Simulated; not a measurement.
For AlSb in the zinc blende structure at 1000 K, quasi-harmonic approximation with DFT at the LDA level gives a volume expansion coefficient α_V = 17.90 × 10⁻⁶ K⁻¹, an isothermal bulk modulus B_T = 48.8 GPa, a molar volume V_m = 34.866 cm³/mol and C_V = 49.46 J/(mol K). Dynamical quadrupoles are not included, which affects long acoustic waves in this non-centrosymmetric crystal. Spin-orbit coupling is not included.

Problem. Work out the Grüneisen parameter, C_P and the adiabatic bulk modulus.

Solution. γ = α_V B_T V_m / C_V = 0.62. C_P = C_V + α_V² B_T V_m T = 50.01 J/(mol K). B_S = B_T C_P/C_V = B_T (1 + α_V γ T) = 49.3 GPa.
